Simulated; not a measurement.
# Carrier doping in AlAs

The parent structure is AlAs in the zinc blende structure (space group F-43m, No. 216; a = 5.678 Å).

Carriers are added at fixed cell with a uniform background; the Fermi–Dirac width is that of 300 K.

Level of theory: DFT with r2SCAN, PAW potentials and a 500 eV plane-wave cutoff, without spin-orbit coupling.

Notes on the quantities. Fermi level from band edge: Fermi level relative to the doped band's edge (positive inside the band; to 0.05 eV).

| change | Fermi level from band edge | gap between the host's bands |
|---|---|---|
| undoped | – | 1.82 eV |
| electrons 7.0×10^20 cm⁻³ | +0.35 eV | 1.81 eV |
| electrons 2.0×10^21 cm⁻³ | +0.60 eV | 1.79 eV |
| electrons 5.0×10^21 cm⁻³ | +0.95 eV | 1.74 eV |
| electrons 7.0×10^21 cm⁻³ | +1.10 eV | 1.71 eV |
| holes 7.0×10^20 cm⁻³ | +0.15 eV | 1.84 eV |
| holes 2.0×10^21 cm⁻³ | +0.30 eV | 1.89 eV |
| holes 5.0×10^21 cm⁻³ | +0.50 eV | 1.99 eV |
| holes 7.0×10^21 cm⁻³ | +0.60 eV | 2.06 eV |

Carriers are added with a uniform compensating background; total energy and stress of such cells depend on the potential's zero and are not compared; many-body gap narrowing is missing at this level. Semilocal Kohn–Sham gaps tend to fall short of experiment. No phonon test of stability was made.
